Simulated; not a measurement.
Consider a 16-atom cell of (Co,Rh)Si started in the FeSi (B20) type structure, site fractions Co 0.500, Rh 0.500, short-range order 0.00 in the first shell of the mixed sites (0 is random, a negative value favours unlike neighbours), space group R3 at the end, an ordered arrangement that its symmetry holds. Its start:

```yaml
crystal:
  lattice:
    - [4.58375, 0.00000, 4.58375]
    - [0.00000, 4.58375, 4.58375]
    - [-0.01006, -4.59381, 4.59381]
  atoms:
    - { symbol: Co, position: [0.86057, 0.06515, 0.42761] }
    - { symbol: Rh, position: [0.84610, 0.58553, 0.92852] }
    - { symbol: Rh, position: [0.63984, 0.27463, 0.92852] }
    - { symbol: Co, position: [0.64667, 0.78818, 0.42761] }
    - { symbol: Rh, position: [0.36406, 0.56797, 0.70390] }
    - { symbol: Co, position: [0.34121, 0.07940, 0.23819] }
    - { symbol: Rh, position: [0.15701, 0.06837, 0.92852] }
    - { symbol: Co, position: [0.13754, 0.57428, 0.42761] }
    - { symbol: Si, position: [0.13884, 0.43282, 0.10095] }
    - { symbol: Si, position: [0.16604, 0.91898, 0.55745] }
    - { symbol: Si, position: [0.35753, 0.22349, 0.55745] }
    - { symbol: Si, position: [0.32739, 0.73979, 0.10095] }
    - { symbol: Si, position: [0.66566, 0.91717, 0.75151] }
    - { symbol: Si, position: [0.65815, 0.42092, 0.26277] }
    - { symbol: Si, position: [0.86152, 0.41498, 0.55745] }
    - { symbol: Si, position: [0.83186, 0.92834, 0.10095] }
```

The mixing enthalpy is taken against the end members in the FeSi (B20) type type (which need not be the stable form of CoSi and RhSi), relaxed in the same cell and mesh.

Calculation: PBE (plane waves to 420 eV, PAW). Spin–orbit coupling is left out; the runs are not spin-polarised. Its k-point mesh 7×6×6, Fermi–Dirac width 0.05 eV.

```json
[
 {"end member": "CoSi", "weight": "0.500", "volume per atom (Å³)": "10.87"},
 {"end member": "RhSi", "weight": "0.500", "volume per atom (Å³)": "13.13"}
]
```

### Question
Predict the alloy's volume, bond lengths and mixing enthalpy.

### Answer
| Item | Result |
|---|---|
| volume per atom | 12.08 Å³ |
| Co–Si bonds | 2.422 Å on average, from 2.327 to 2.531 (28) |
| Rh–Si bonds | 2.495 Å on average, from 2.356 to 2.627 (28) |
| mixing enthalpy per site of the mixed sublattice | 61 meV |
| departure of the mean lattice parameter from Vegard's line | +0.3 % |
